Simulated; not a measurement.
Cl on the 1x1 (101) surface of tetragonal HfO2 (a metastable polymorph) (cut with top plane O), one in a 2x1 cell, started at the site 'over O at depth 1.5 Å'

Host crystal: tetragonal HfO2, with a band gap (PBE, scalar-relativistic without spin-orbit coupling).

Level of theory: PBE (plane waves to 420 eV, PAW).

Slab: 37 atoms, 7.6 Å thick at the start under the adsorbate (thin: gaps and levels are the slab's own); k 3x3x1, smearing 0.01 eV, dipole-corrected; 16 atoms held, the rest relaxed; held to the start's symmetry, so lower structures may exist; spin-polarised, ending with about 1.0 μB a cell; orders that need a larger cell were not tried, no spin-orbit, no U, no dispersion correction. At the end the Cl sits closest to a surface O (2.31 Å), with the nearest Hf too far away (3.09 Å) for a normal Hf–Cl bond. In PBE this state lies 0.57 eV over the lowest of the starts that converged ('bridge O-O (span 4.0 Å)', where the adsorbate broke or entered a bond of the host).

* **adsorption energy against ½ Cl2(g)**: 10.1 kcal/mol
* **change of the step from the bottom to the top vacuum level, against the clean slab**: 0.54 eV
* **energy released by relaxation**: 1.13 eV
* **height of the binding atom over the mean of the host atoms within 0.3 Å of the top one**: 1.606 Å
* **magnetic moment of the cell**: 1.00 μB
* **nearest host atoms of the binding atom**: O at 2.31 Å, Hf at 3.09 Å, Hf at 3.09 Å
* **largest move of a host atom**: 0.22 Å
* **note**: in the relaxation the adsorbate left its starting site by 0.7 Å

A negative adsorption energy means that the adsorbate is more stable on the surface than in its reference.
